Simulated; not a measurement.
Starting geometry of a relaxation of a model of amorphous Si₂₄O₄₉Cu₂, as a machine-learned potential (CHGNet) left it. It is a model cell: composition and starting density were chosen by hand, and all elements were melted together.

```
Cu2O49Si24
1.0
   10.39544     0.00000     0.00000
    0.00000    10.39544     0.00000
    0.00000     0.00000    10.39544
Si O Cu
24 49 2
Cartesian
  8.21610   5.35952   8.13835
  5.51537   6.88902   3.91449
  0.14561   1.91985   3.03292
  6.76648   4.59667   2.32678
  5.60962   6.82146   7.01845
 10.24556   0.80704   7.75637
  2.65608  10.23330   6.50695
  3.52281   2.47103   5.69853
  9.44033   8.70490   0.82114
  4.07491   8.53999   8.79144
  3.25854   5.76984   8.40660
  7.54004   1.71544   3.04968
  1.52503   4.23589   4.64484
  0.63968   6.06763   6.87620
  3.11220   9.76920   0.94518
 10.13472   8.95536   6.58401
  0.98973   7.67591   1.64360
  7.43866   6.62132   0.38824
  8.15900   2.73404   7.15957
  4.78705   5.19688   0.36098
  0.44991   0.94533   0.26263
  6.41170   2.42158   5.68227
  2.84040   0.46641   3.67853
  2.94767   5.94189   2.77476
  6.53829   1.49655   4.36375
  0.21142   2.10188   1.38496
  9.39889   9.78805   7.83212
  4.21933   5.95556   7.09703
  4.19797   9.48609  10.13598
  5.72835   7.29358   5.48145
  6.48871   7.92561   3.12400
  1.37880   6.38271   2.51874
  3.24212   7.20142   9.21108
  7.90635   8.19398   0.61007
  0.88975   5.56987   5.34001
  9.64150  10.23396   0.32488
  7.66584   3.51716   5.78362
  3.91145   7.01188   3.55900
  7.62250   3.33147   2.78831
  1.26860   0.77406   3.38807
  5.98175   5.34724   3.56054
  6.97281   0.86625   1.82065
  0.69408   7.70633   6.98691
  9.60472   2.01305   6.91412
  8.15473   3.74196   8.42923
  5.47951   8.11868   8.04335
  3.54896   1.82354   4.20007
  9.09526   1.34454   3.48415
  6.90384   1.64931   7.09346
  1.73411   5.44494   7.92922
  3.16159   9.24694   7.64179
  4.03457   4.69365   9.38635
 10.14091   8.55748   2.33815
  3.29612   1.28669   6.81027
  0.42700   1.46995   9.10247
  5.69947   4.10350   1.15776
  0.96372  10.36254   6.69190
  4.97251   3.15377   5.89740
  3.67708   0.01009   2.34985
  2.78290   4.60445   3.67358
  9.34884   8.84862   5.25512
  2.21151   3.40402   5.87621
  0.46069   3.32594   3.80694
  6.88878   5.90980   7.39013
  0.17431   7.63387   0.19065
  2.87567   9.78566   4.95082
  5.82529   6.47177   0.07390
  9.53792   5.61303   7.25344
  1.95431   0.35319   0.37341
  3.57177   5.63513   1.32568
  2.42410   8.38922   1.42362
  7.80291   5.69488   1.67645
  8.34943   6.10984   9.55215
  7.99887   8.43310   4.13539
  6.56952   9.60066   2.37003
```

The numbers are results of PBE, scalar-relativistic without spin-orbit coupling (plane waves to 420 eV, PAW), not measurements. Sampling: the zone centre alone; Fermi-Dirac width 0.02 eV; no spin polarisation. The cell may change its shape at fixed volume.

Cut-offs for bonds: Si-Si 2.60 Å, Si-O 2.00 Å, Si-Cu 2.67 Å, O-O 1.58 Å, O-Cu 2.38 Å, Cu-Cu 2.90 Å. Two cations that share two anions don't count as bonded, nor two that share one unless they lie closer than Si-Si 2.38 Å, Si-Cu 2.60 Å, Cu-Cu 2.82 Å.

Task: What does the relaxation do?

Result: The energy falls by 9 meV/atom in 23 steps, and the largest force component goes from 0.80 to 0.027 eV/Å. The calculation finished and met its thresholds. Stress components of up to 2.3 GPa stay. Mean coordination at one set of cut-offs (metal atoms count anions alone where O, N, F or Cl are present): Si 4.00 to 4.00, O 2.04 to 2.04, Cu 2.00 to 2.00.

Task: Which 6 atoms move most, and how (Å, apart from the cell's own change and a common shift)?

Result: 
```json
[
 {"atom": "O68", "dx": "-0.26", "dy": "0.56", "dz": "0.04"},
 {"atom": "O45", "dx": "0.48", "dy": "0.14", "dz": "-0.16"},
 {"atom": "O64", "dx": "-0.23", "dy": "-0.39", "dz": "0.18"},
 {"atom": "O51", "dx": "0.42", "dy": "0.21", "dz": "-0.10"},
 {"atom": "O61", "dx": "0.35", "dy": "0.00", "dz": "-0.27"},
 {"atom": "O30", "dx": "0.18", "dy": "-0.29", "dz": "0.13"}
]
```
